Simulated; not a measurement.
The starting structures come from a database of crystals and need not be the phases stable at ambient conditions.

Data:

```xyz
5
Lattice="4.0936 0.0000 0.0000 0.0000 4.0936 0.0000 0.0000 0.0000 4.6006" Properties=species:S:1:pos:R:3 pbc="T T T"
K      2.0468     2.0468     2.3003
Cr     0.0000     0.0000     0.0000
F      0.0000     0.0000     2.3003
F      0.0000     2.0468     0.0000
F      2.0468     0.0000     0.0000
```

Space group of this cell: P4/mmm. The cell is taken as given; by PBEsol+U its mean pressure is -2.7 GPa.

Signs of the converged moments (0: under 0.4 μB), in the order of the atoms: 0 − 0 0 0.

Imposed collinear ferromagnetic reference state. Couplings at constrained moments on a 6×6×6 mesh, U_eff Cr 4.70 eV. Fermi-Dirac width 0.05 eV. Tables hold the largest couplings alone.

The couplings belong to E = −Σ(i≠j) J_ij e_i·e_j (unit vectors, each pair twice).

Q: Estimate the site moments and the largest exchange couplings that PBEsol+U returns for this system.

A: Moments (μB, in spheres of 0.41 times each site's shortest bond): Cr2 -3.17.

| site | partner | distance (Å) | neighbours | J (meV) |
|---|---|---|---|---|
| Cr2 | Cr2 | 4.60 | 2 | -0.54 |
